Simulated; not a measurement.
Take BeTe in the zinc blende structure (space group F-43m, No. 216; a = 5.554 Å) as the base. Axes: x, y, z lie along the cube axes.

Computed with an electronic-structure code, LDA, PAW, cutoff 420 eV, no spin-orbit coupling.

One thing is altered: tensile biaxial strain of 1.00 % in the plane normal to [001], as in epitaxy on a mismatched substrate; the out-of-plane cell vector and the atoms relax.

### Question
Predict the new ratio −ε⊥/ε∥ and hole mass.

### Answer
The ratio −ε⊥/ε∥ amounts to 0.81; the hole mass amounts to 0.20 mₑ out of plane, 0.32 mₑ in plane (at Γ).

With Te present, leaving out spin-orbit coupling can change the band edges. The levels and masses belong to the bands next to the band gap. Effective masses come from finite differences of ±0.01 Å⁻¹. Stability against distortions was not tested.
